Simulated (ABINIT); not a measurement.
**Worked example: self-consistent single point of WCl₆ (R-3, 7 atoms in the cell) in ABINIT**

Method: PBEsol, PAW (JTH v2.0 PBE PAW, files made for PBE) (plane waves; ABINIT).

The input file:

```
# WCl6, JTH v2.0 PBE PAW
pp_dirpath "./"
pseudos "W.GGA_PBE-JTH.xml, Cl.GGA_PBE-JTH.xml"
acell 3*1.0
rprim
         5.8917404828    3.4015979537   10.7153575082
        -5.8917404828    3.4015979537   10.7153575082
         0.0000000000   -6.8031959074   10.7153575082
natom 7
ntypat 2
znucl 74 17
typat 1 2 2 2 2 2 2
xred
         0.0000000000    0.0000000000    0.0000000000
         0.9180900000    0.6237000000    0.2248000000
         0.0819100000    0.3763000000    0.7752000000
         0.2248000000    0.9180900000    0.6237000000
         0.7752000000    0.0819100000    0.3763000000
         0.6237000000    0.2248000000    0.9180900000
         0.3763000000    0.7752000000    0.0819100000
ecut 707 eV
pawecutdg 1415 eV
pawxcdev 0
ixc -116133
occopt 7
tsmear 0.05 eV
nband 36
kptopt 1
ngkpt 3 3 3
nshiftk 1
shiftk 0 0 0
nstep 60
tolvrs 1.0e-10
prtwf 0
prtden 0
prtvol 1
enunit 2
```

Output, abridged:

```
 Symmetries : space group R-3 (#148); Bravais hR (rhombohedral)

 -outvars: echo values of preprocessed input variables --------
            acell      1.0000000000E+00  1.0000000000E+00  1.0000000000E+00 Bohr
             ecut      2.59817731E+01 Hartree
           enunit           2
              ixc     -116133
         kptrlatt        3    0    0      0    3    0      0    0    3
          kptrlen      3.53504429E+01
            natom           7
            nband          36
            ngfft          60      60      60
          ngfftdg          90      90      90
             nkpt           6
            nstep          60
             nsym           6
           ntypat           2
           occopt           7
        pawecutdg      5.20002954E+01 Hartree
         pawxcdev           0
            rprim      5.8917404828E+00  3.4015979537E+00  1.0715357508E+01
                      -5.8917404828E+00  3.4015979537E+00  1.0715357508E+01
                       0.0000000000E+00 -6.8031959074E+00  1.0715357508E+01
          spgroup         148
           tolvrs      1.00000000E-10
           tsmear      1.83746627E-03 Hartree
            typat      1  2  2  2  2  2  2
           useylm           1
             xred      0.0000000000E+00  0.0000000000E+00  0.0000000000E+00
                       9.1809000000E-01  6.2370000000E-01  2.2480000000E-01
                       8.1910000000E-02  3.7630000000E-01  7.7520000000E-01
                       2.2480000000E-01  9.1809000000E-01  6.2370000000E-01
                       7.7520000000E-01  8.1910000000E-02  3.7630000000E-01
                       6.2370000000E-01  2.2480000000E-01  9.1809000000E-01
                       3.7630000000E-01  7.7520000000E-01  8.1910000000E-02
            znucl       74.00000   17.00000

== DATASET  1 ==================================================================

 Real(R)+Recip(G) space primitive vectors, cartesian coordinates (Bohr,Bohr^-1):
 R(1)=  5.8917405  3.4015980 10.7153575  G(1)=  0.0848646  0.0489966  0.0311080
 R(2)= -5.8917405  3.4015980 10.7153575  G(2)= -0.0848646  0.0489966  0.0311080
 R(3)=  0.0000000 -6.8031959 10.7153575  G(3)=  0.0000000 -0.0979932  0.0311080
 Unit cell volume ucvol=  1.2885002E+03 bohr^3
 Angles (23,13,12)=  5.53151937E+01  5.53151937E+01  5.53151937E+01 degrees

 Coarse grid specifications (used for wave-functions):

 getcut: wavevector=  0.0000  0.0000  0.0000  ngfft=  60  60  60
         ecut(hartree)=     25.982   => boxcut(ratio)=   2.06017

 Fine grid specifications (used for densities):

 getcut: wavevector=  0.0000  0.0000  0.0000  ngfft=  90  90  90
         ecut(hartree)=     52.000   => boxcut(ratio)=   2.18454

   4.21672463E+03                                ecore*ucvol(ha*bohr**3)

_setup2: Arith. and geom. avg. npw (full set) are    8154.481    8154.476

--- !BeginCycle
solver: {iscf: 17, nstep: 60, nline: 4, wfoptalg: 10, }
tolerances: {tolvrs: 1.00E-10, }
...

     iter   Etot(hartree)      deltaE(h)  residm     nres2
 ETOT  1  -151.87848143945    -1.519E+02 9.261E+00 8.687E+01
 ETOT  2  -160.36870700138    -8.490E+00 3.199E-02 2.329E+02
 ETOT  3  -159.98493870351     3.838E-01 1.889E-02 6.714E+01
 ETOT  4  -159.88052572504     1.044E-01 1.018E-02 3.992E+00
 ETOT  5  -159.88911348586    -8.588E-03 3.303E-03 7.253E+00
 ETOT  6  -159.87733737125     1.178E-02 4.446E-03 2.479E-01
   [... 8 lines left out ...]
 ETOT 15  -159.87788612600    -4.102E-09 2.059E-04 1.637E-07
 ETOT 16  -159.87788612795    -1.945E-09 1.815E-04 3.258E-08
 ETOT 17  -159.87788612832    -3.734E-10 1.498E-04 3.335E-09
 ETOT 18  -159.87788612833    -1.319E-11 1.201E-04 5.052E-10
 ETOT 19  -159.87788612833    -4.263E-13 9.188E-05 7.430E-11

 At SCF step   19       nres2   =  7.43E-11 < tolvrs=  1.00E-10 =>converged.

 Cartesian components of stress tensor (hartree/bohr^3)
  sigma(1 1)=  1.00409923E-05  sigma(3 2)=  0.00000000E+00
  sigma(2 2)=  1.00409923E-05  sigma(3 1)=  0.00000000E+00
  sigma(3 3)=  9.65062573E-06  sigma(2 1)=  0.00000000E+00

 ----iterations are completed or convergence reached----

 reduced coordinates (array xred) for    7 atoms
       0.000000000000      0.000000000000      0.000000000000
       0.918090000000      0.623700000000      0.224800000000
       0.081910000000      0.376300000000      0.775200000000
       0.224800000000      0.918090000000      0.623700000000
       0.775200000000      0.081910000000      0.376300000000
       0.623700000000      0.224800000000      0.918090000000
       0.376300000000      0.775200000000      0.081910000000
 cartesian forces (eV/Angstrom) at end:
    1     -0.00000000000000    -0.00000000000000    -0.00000000000000
    2     -0.03407011790200     0.06564376755721     0.04037863812475
    3      0.03407011790200    -0.06564376755721    -0.04037863812475
    4     -0.03981411135299    -0.06232747139202     0.04037863812475
    5      0.03981411135299     0.06232747139202    -0.04037863812475
    6      0.07388422925500    -0.00331629616519     0.04037863812475
    7     -0.07388422925500     0.00331629616519    -0.04037863812475
 frms,max,avg= 4.5040653E-02 7.3884229E-02   0.000E+00  0.000E+00  0.000E+00 e/A
 length scales=  1.000000000000  1.000000000000  1.000000000000 bohr
              =  0.529177208590  0.529177208590  0.529177208590 angstroms
 Fermi (or HOMO) energy (hartree) =   0.02043   Average Vxc (hartree)=  -0.31234
 Eigenvalues (hartree) for nkpt=   6  k points:
 kpt#   1, nband= 36, wtk=  0.03704, kpt=  0.0000  0.0000  0.0000 (reduced coord)
  -2.74995   -1.42972   -1.42971   -1.42971   -0.52573   -0.49163   -0.49163   -0.48298
  -0.48067   -0.48067   -0.15888   -0.13657   -0.13657   -0.12897   -0.11874   -0.11874
  -0.09317   -0.09317   -0.08468   -0.04789   -0.02444   -0.01896   -0.01896   -0.00727
  -0.00727   -0.00531   -0.00531   -0.00280    0.06250    0.07451    0.07451    0.20536
   0.20536    0.26102    0.31293    0.34685
      occupation numbers for kpt#   1
   2.00000    2.00000    2.00000    2.00000    2.00000    2.00000    2.00000    2.00000
   2.00000    2.00000    2.00000    2.00000    2.00000    2.00000    2.00000    2.00000
   2.00000    2.00000    2.00000    2.00000    2.00000    2.00000    2.00000    2.00000
   2.00000    2.00000    2.00000    2.00000    0.00000    0.00000    0.00000    0.00000
   0.00000    0.00000    0.00000    0.00000
 prteigrs : prtvol=0 or 1, do not print more k-points.

 Fermi (or HOMO) energy (eV) =   0.55603   Average Vxc (eV)=  -8.49929
 Eigenvalues (   eV  ) for nkpt=   6  k points:
 kpt#   1, nband= 36, wtk=  0.03704, kpt=  0.0000  0.0000  0.0000 (reduced coord)
 -74.82985  -38.90454  -38.90443  -38.90443  -14.30586  -13.37782  -13.37782  -13.14265
 -13.07963  -13.07963   -4.32326   -3.71623   -3.71623   -3.50942   -3.23097   -3.23097
  -2.53529   -2.53529   -2.30426   -1.30307   -0.66512   -0.51598   -0.51598   -0.19796
  -0.19796   -0.14453   -0.14453   -0.07612    1.70063    2.02744    2.02744    5.58821
   5.58821    7.10264    8.51513    9.43832
 prteigrs : prtvol=0 or 1, do not print more k-points.

--- !EnergyTerms
comment             : Components of total free energy in Hartree
kinetic             :  4.52410688205873E+01
hartree             :  4.99191903922689E+01
xc                  : -3.51939022818680E+01
Ewald energy        : -9.87671171061805E+01
psp_core            :  3.27258348662172E+00
local_psp           : -1.45294839577241E+02
spherical_terms     :  2.09451289592680E+01
internal            : -1.59877887306544E+02
'-kT*entropy'       : -3.64819222810057E-18
total_energy        : -1.59877887306544E+02
total_energy_eV     : -4.35049856222418E+03
...

-Cartesian components of stress tensor (GPa)         [Pressure= -2.9159E-01 GPa]
- sigma(1 1)=  2.95416142E-01  sigma(3 2)=  0.00000000E+00
- sigma(2 2)=  2.95416144E-01  sigma(3 1)=  0.00000000E+00
- sigma(3 3)=  2.83931164E-01  sigma(2 1)=  0.00000000E+00

 Calculation completed.
```

The run converged in 19 iterations.

The starting cell comes from a database of computed structures (which also holds hypothetical and non-ambient phases and stackings), without a prior relaxation at this level. The potentials were made for another functional than the one used.

Cost on one core of a shared machine: roughly 5 min.
